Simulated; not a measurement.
## Effect of biaxial strain −2.00 %, plane normal [001], relaxed out of plane on CdSe

Consider CdSe in the zinc blende structure (space group F-43m, No. 216; a = 6.082 Å). Axes: x, y, z lie along the cube axes.

Perturbation: compressive biaxial strain of 2.00 % in the plane normal to [001], as in epitaxy on a mismatched substrate; the out-of-plane cell vector and the atoms relax.

Method: PBEsol (plane waves to 420 eV, PAW, no spin-orbit coupling). k-mesh 9×9×9 (Γ-centred); smearing 0.05 eV (Fermi–Dirac).

* **Volume per atom**: 27.77 Å³ (base 28.12 Å³)
* **Energy relative to the base (free energy F)**: +3.2 meV/atom
* **Pressure (mean of the normal stresses, compression positive)**: 0.61 GPa (base 0.00 GPa)
* **Band gap**: 0.44 eV (base 0.48 eV)
* **Gap character**: direct at Γ (base direct at Γ)
* **Electron mass**: 0.057 mₑ out of plane, 0.046 mₑ in plane (at Γ) (base 0.049 mₑ (at Γ))
* **Valence-band top at Γ (three highest levels, from the VBM)**: 0.00, 0.00, -0.17 eV (base 0.00, 0.00, 0.00 eV)
* **Out-of-plane strain**: +2.84 %
* **Ratio −ε⊥/ε∥**: 1.42
* **Mean in-plane stress (compression positive)**: +0.9 GPa

Masses are band curvatures over ±0.01 Å⁻¹ around the edge. No phonon test of stability was made. k-point labels follow each cell's own Brillouin zone.

The program is an electronic-structure code.
